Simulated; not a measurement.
Starting geometry of a relaxation of a model of amorphous Zr41O84 on silicon (001), as an ab initio quench left it, thermal displacements included (the thermostat lags, so the frame can be far hotter than the set 300 K). It is a model cell: composition and starting density were chosen by hand.

```
Zr41O84Si56
1.0
   10.94000     0.00000     0.00000
    0.00000    10.94000     0.00000
    0.00000     0.00000    24.21288
Si Zr O
56 41 84
Direct
  0.00328   0.27862   0.01832
  0.29054   0.95054   0.00512
  0.99961   0.74858   0.01327
  0.22842   0.51098   0.01128
  0.48817   0.21377   0.99988
  0.78022   0.98604   0.01931
  0.47505   0.77959   0.01169
  0.77165   0.47091   0.01597
  0.13844   0.37762   0.07117
  0.38905   0.09443   0.06037
  0.13197   0.87813   0.06618
  0.36651   0.62024   0.06460
  0.61762   0.37188   0.06020
  0.88292   0.14297   0.07102
  0.62645   0.88138   0.06565
  0.87073   0.62836   0.07072
  0.00000   0.00000   0.12535
  0.25000   0.25000   0.12535
  0.00000   0.50000   0.12535
  0.25000   0.75000   0.12535
  0.50000   0.00000   0.12535
  0.75000   0.25000   0.12535
  0.50000   0.50000   0.12535
  0.75000   0.75000   0.12535
  0.12495   0.12495   0.18180
  0.37495   0.37495   0.18180
  0.12495   0.62495   0.18180
  0.37495   0.87495   0.18180
  0.62495   0.12495   0.18180
  0.87495   0.37495   0.18180
  0.62495   0.62495   0.18180
  0.87495   0.87495   0.18180
  0.00000   0.25000   0.23830
  0.25000   0.00000   0.23830
  0.00000   0.75000   0.23830
  0.25000   0.50000   0.23830
  0.50000   0.25000   0.23830
  0.75000   0.00000   0.23830
  0.50000   0.75000   0.23830
  0.75000   0.50000   0.23830
  0.11525   0.38388   0.29671
  0.37995   0.11207   0.29524
  0.11346   0.88048   0.29660
  0.35643   0.64558   0.30561
  0.61639   0.38791   0.30010
  0.87116   0.13201   0.29627
  0.65827   0.84236   0.29439
  0.88520   0.61286   0.29137
  0.04757   0.05410   0.35260
  0.21351   0.20393   0.34548
  0.96616   0.45680   0.35604
  0.24721   0.78212   0.35976
  0.51829   0.97882   0.34427
  0.80072   0.30351   0.34706
  0.48151   0.50875   0.35970
  0.76816   0.72636   0.35820
  0.85241   0.89131   0.45339
  0.38199   0.85826   0.55513
  0.15472   0.37186   0.80350
  0.37568   0.30550   0.46801
  0.01539   0.62552   0.43204
  0.08026   0.89545   0.54207
  0.84910   0.12955   0.55433
  0.15004   0.60936   0.91584
  0.19580   0.82836   0.81654
  0.18537   0.11601   0.91641
  0.36570   0.00675   0.67869
  0.04980   0.47117   0.68419
  0.71646   0.75256   0.69284
  0.05834   0.80164   0.69122
  0.52340   0.33400   0.70908
  0.90785   0.90052   0.91138
  0.42294   0.87964   0.90453
  0.68681   0.87442   0.82094
  0.88327   0.42743   0.89721
  0.36735   0.67286   0.68771
  0.22086   0.56519   0.57190
  0.81007   0.31212   0.77554
  0.75678   0.43075   0.64342
  0.96373   0.42402   0.53932
  0.05376   0.11867   0.68517
  0.71474   0.48055   0.43340
  0.51414   0.51411   0.54916
  0.40810   0.38048   0.89472
  0.83081   0.70029   0.56145
  0.33364   0.99439   0.41607
  0.20576   0.19421   0.57041
  0.06407   0.19098   0.43315
  0.57208   0.77351   0.45411
  0.75384   0.07770   0.70447
  0.41640   0.12043   0.81172
  0.55105   0.16244   0.58865
  0.59126   0.60413   0.91700
  0.57823   0.58081   0.77627
  0.68459   0.13445   0.88491
  0.93434   0.66967   0.80034
  0.65958   0.12257   0.43910
  0.05921   0.46279   0.90794
  0.61155   0.17684   0.96734
  0.46383   0.98909   0.59493
  0.78637   0.27977   0.87686
  0.81518   0.00035   0.85292
  0.25711   0.15617   0.65037
  0.25222   0.74065   0.75104
  0.66003   0.93562   0.45495
  0.38746   0.40530   0.39310
  0.22177   0.74298   0.54324
  0.03404   0.13720   0.60366
  0.27781   0.77765   0.88967
  0.70564   0.27417   0.69189
  0.51803   0.24741   0.86122
  0.41214   0.86838   0.47025
  0.51487   0.15979   0.66833
  0.72972   0.07345   0.61961
  0.50036   0.70852   0.52685
  0.82897   0.31593   0.58677
  0.68507   0.56546   0.69146
  0.67679   0.92453   0.73380
  0.52545   0.72115   0.71982
  0.55151   0.76454   0.86985
  0.55944   0.98680   0.86051
  0.09813   0.55765   0.49918
  0.89260   0.80141   0.38093
  0.16723   0.66710   0.39221
  0.39423   0.22123   0.54673
  0.35163   0.45912   0.51831
  0.65175   0.41984   0.76474
  0.38651   0.23224   0.94913
  0.97626   0.33737   0.82171
  0.88944   0.70541   0.71391
  0.09042   0.22628   0.96764
  0.16413   0.62752   0.65067
  0.89679   0.38313   0.99681
  0.87842   0.42244   0.70686
  0.93828   0.97554   0.68419
  0.54532   0.58745   0.40767
  0.69181   0.57785   0.57110
  0.23354   0.99707   0.54963
  0.43650   0.97758   0.75658
  0.02421   0.84693   0.77144
  0.94204   0.25165   0.50190
  0.87235   0.86282   0.00427
  0.69548   0.15195   0.78556
  0.41029   0.24683   0.75627
  0.82428   0.52327   0.83001
  0.20303   0.25690   0.48481
  0.60883   0.09223   0.35960
  0.72718   0.71268   0.78069
  0.48949   0.49200   0.95596
  0.83650   0.77706   0.86364
  0.29836   0.99128   0.85702
  0.25910   0.21707   0.84898
  0.85053   0.08478   0.44319
  0.12196   0.39702   0.59427
  0.13046   0.62471   0.00228
  0.56381   0.37739   0.61698
  0.90729   0.96062   0.53301
  0.05615   0.00903   0.90033
  0.44232   0.50000   0.71943
  0.75981   0.01452   0.95088
  0.54014   0.50094   0.85332
  0.75391   0.79313   0.61949
  0.00803   0.78688   0.48087
  0.00994   0.75135   0.94551
  0.90602   0.17011   0.73916
  0.75378   0.74921   0.49205
  0.67324   0.15761   0.52659
  0.75547   0.51395   0.94806
  0.46492   0.14534   0.44967
  0.35660   0.81564   0.64021
  0.27945   0.47471   0.84508
  0.00694   0.79340   0.60960
  0.11839   0.30499   0.71731
  0.85916   0.51729   0.47807
  0.38085   0.56389   0.61132
  0.07984   0.70379   0.84961
  0.73692   0.29500   0.41010
  0.58800   0.41841   0.48827
  0.09310   0.53521   0.76616
  0.17753   0.96477   0.69614
  0.92500   0.53102   0.60846
```

Calculation: PBE, scalar-relativistic without spin-orbit coupling (plane waves to 420 eV, PAW). Sampling: the zone centre alone; Fermi-Dirac width 0.05 eV; no spin polarisation. The cell may change along c alone.

Bonds are counted up to Si-Si 2.60 Å, Si-Zr 2.93 Å, Si-O 2.12 Å, Zr-Zr 3.41 Å, Zr-O 2.66 Å, O-O 1.58 Å. Two cations that share two anions don't count as bonded, nor two that share one unless they lie closer than Si-Si 2.38 Å, Si-Zr 2.85 Å, Zr-Zr 3.32 Å.

### Question
What does the relaxation do?

### Answer
The energy falls by 89 meV/atom in 31 steps, and the largest force component goes from 3.05 to 0.027 eV/Å. The run converged. The volume changes by -1.6 %, to 2851.5 Å³ (the energy change holds a step of up to some meV/atom where a fresh plane-wave basis is taken at the new cell). Stress components of up to 1.2 GPa stay. Mean coordination at one set of cut-offs (metal atoms count anions alone where O, N, F or Cl are present; crystal and film together): Si 3.88 to 3.93, Zr 5.54 to 5.68, O 2.92 to 2.99. A later run seeded with moments lost them.

### Question
Which 12 atoms move most, and how (Å, apart from the cell's own change and a common shift)?

### Answer

| atom | dx | dy | dz |
|---|---|---|---|
| O141 | 0.96 | -0.04 | 0.26 |
| O150 | -0.81 | -0.14 | 0.53 |
| O146 | 0.52 | -0.74 | -0.21 |
| O128 | 0.06 | 0.78 | 0.49 |
| O175 | 0.09 | 0.80 | -0.05 |
| O166 | -0.37 | -0.56 | -0.31 |
| O180 | -0.17 | 0.37 | 0.53 |
| O158 | -0.08 | -0.46 | -0.42 |
| Zr88 | 0.15 | -0.55 | 0.20 |
| O163 | -0.34 | -0.32 | 0.34 |
| O131 | -0.37 | -0.40 | -0.17 |
| O123 | 0.07 | -0.47 | 0.29 |
